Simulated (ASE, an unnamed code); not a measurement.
A thermal frame of SrCl2 (fluorite type), cell Sr32Cl64, begun in the crystal structure [in the CHGNet run: it stayed crystalline; mean temperature 300 K (target 300 K); density 2.93 g/cm³, volume +6 % from the start crystal's], from MD with the machine-learned potential CHGNet 0.3.0 in ASE at 300 K. DFT level: PBE (plane waves, PAW; the unnamed code).

```
Quantity                                          Result
-----------------  -------------------------------------
plane-wave cutoff                                 420 eV
k-points                                          Γ only
Fermi-Dirac width                               0.026 eV
spin               not polarised; no spin-orbit coupling
```

A check of the k-sampling: on the last frame of the same run a denser mesh moved the PBE forces by 0.003 eV/Å rms, the static pressure by -0.05 GPa and the free energy by -3 meV/atom. CHGNet's forces on these frames are only 0.83 times the DFT ones, so the atoms are displaced more than DFT's own dynamics would at this temperature.

```
CELL_PARAMETERS angstrom
     14.21242     0.00000     0.00000
      0.00000    14.21242     0.00000
      0.00000     0.00000    14.21242
ATOMIC_POSITIONS crystal
  Sr 0.98926 0.97672 0.98451
  Cl 0.13835 0.34400 0.34862
  Cl 0.12287 0.11177 0.36365
  Sr 0.00356 0.22609 0.22740
  Cl 0.15292 0.12037 0.12987
  Cl 0.13857 0.38056 0.10857
  Sr 0.26474 0.98338 0.23181
  Cl 0.37237 0.34021 0.11480
  Cl 0.40685 0.09704 0.11469
  Sr 0.24348 0.24386 0.99494
  Cl 0.37598 0.10683 0.35108
  Cl 0.36528 0.38143 0.37172
  Sr 0.00511 0.00377 0.47623
  Cl 0.14573 0.38402 0.85769
  Cl 0.12283 0.11561 0.86729
  Sr 0.01478 0.25392 0.75398
  Cl 0.12320 0.09901 0.62302
  Cl 0.12872 0.36667 0.60633
  Sr 0.25119 0.98577 0.72641
  Cl 0.37697 0.34261 0.63058
  Cl 0.36756 0.10473 0.60471
  Sr 0.24917 0.24582 0.49087
  Cl 0.37012 0.11804 0.86348
  Cl 0.38806 0.36711 0.86577
  Sr 0.02130 0.50609 0.98805
  Cl 0.13776 0.86658 0.34779
  Cl 0.12625 0.59362 0.35473
  Sr 0.01618 0.72994 0.23439
  Cl 0.13466 0.62836 0.11033
  Cl 0.12347 0.87412 0.11246
  Sr 0.25142 0.47600 0.23923
  Cl 0.38671 0.85608 0.11236
  Cl 0.37634 0.59367 0.10080
  Sr 0.25355 0.75804 0.98244
  Cl 0.38301 0.61247 0.36502
  Cl 0.38597 0.84480 0.36758
  Sr 0.99236 0.49920 0.48846
  Cl 0.12759 0.88169 0.85641
  Cl 0.14023 0.63156 0.86625
  Sr 0.99714 0.75567 0.73691
  Cl 0.12274 0.62466 0.60735
  Cl 0.12458 0.86090 0.59882
  Sr 0.25019 0.49436 0.72490
  Cl 0.38108 0.85234 0.60025
  Cl 0.37545 0.61466 0.60972
  Sr 0.24659 0.73147 0.48089
  Cl 0.40810 0.62771 0.86182
  Cl 0.37743 0.87048 0.85423
  Sr 0.51223 0.99468 0.97269
  Cl 0.63039 0.36406 0.34941
  Cl 0.61691 0.11484 0.36716
  Sr 0.51273 0.23055 0.21488
  Cl 0.65179 0.12026 0.12412
  Cl 0.62108 0.36648 0.09283
  Sr 0.77498 0.98254 0.21519
  Cl 0.88996 0.34947 0.09996
  Cl 0.90215 0.11371 0.10763
  Sr 0.76964 0.24279 0.98889
  Cl 0.87506 0.10089 0.35383
  Cl 0.89154 0.35193 0.35330
  Sr 0.48698 0.99024 0.47055
  Cl 0.62729 0.37711 0.84439
  Cl 0.62916 0.12847 0.86914
  Sr 0.49567 0.23340 0.75411
  Cl 0.60972 0.11336 0.61601
  Cl 0.62718 0.36299 0.58761
  Sr 0.73762 0.99832 0.71528
  Cl 0.87036 0.35189 0.60117
  Cl 0.87112 0.11011 0.61491
  Sr 0.74107 0.22568 0.47955
  Cl 0.88091 0.12160 0.86219
  Cl 0.88501 0.38288 0.85441
  Sr 0.51540 0.50267 0.98985
  Cl 0.64610 0.85210 0.33958
  Cl 0.63861 0.61435 0.35090
  Sr 0.50946 0.71877 0.24457
  Cl 0.62587 0.61231 0.10376
  Cl 0.63238 0.88864 0.09337
  Sr 0.76734 0.46920 0.23324
  Cl 0.88646 0.84482 0.09789
  Cl 0.88790 0.60218 0.12868
  Sr 0.74019 0.73391 0.97679
  Cl 0.88016 0.60803 0.36240
  Cl 0.90582 0.85916 0.35466
  Sr 0.50611 0.48446 0.48792
  Cl 0.62427 0.87371 0.84698
  Cl 0.64581 0.61318 0.83269
  Sr 0.50864 0.72573 0.72482
  Cl 0.63081 0.61224 0.59519
  Cl 0.62329 0.86470 0.57979
  Sr 0.74589 0.47330 0.72159
  Cl 0.85927 0.86094 0.61521
  Cl 0.87081 0.61965 0.60324
  Sr 0.74727 0.72819 0.47200
  Cl 0.89248 0.62868 0.87550
  Cl 0.87383 0.87556 0.85210
```

Forces from the machine-learned potential CHGNet 0.3.0 on some atoms (eV/Å):

```tsv
atom	Fx Fy Fz
Cl15	-0.003 0.336 0.191
Sr16	-0.196 -0.369 -0.326
Sr55	-0.185 -0.379 0.434
Cl57	-0.394 -0.414 -0.274
Cl74	-0.013 0.244 -0.298
Cl77	0.489 0.403 0.224
```

### Question
Give the DFT forces on the same atoms (eV/Å), the static pressure (no kinetic part), the Kohn-Sham gap at the supercell's Γ point.

### Answer

```json
[
 {"atom": "Cl15", "Fx Fy Fz": "0.054 0.437 0.250"},
 {"atom": "Sr16", "Fx Fy Fz": "-0.243 -0.444 -0.352"},
 {"atom": "Sr55", "Fx Fy Fz": "-0.292 -0.478 0.502"},
 {"atom": "Cl57", "Fx Fy Fz": "-0.477 -0.538 -0.321"},
 {"atom": "Cl74", "Fx Fy Fz": "-0.039 0.250 -0.302"},
 {"atom": "Cl77", "Fx Fy Fz": "0.580 0.485 0.211"}
]
```
- static pressure (no kinetic part) = 0.15 GPa
- Kohn-Sham gap at the supercell's Γ point = 4.70 eV
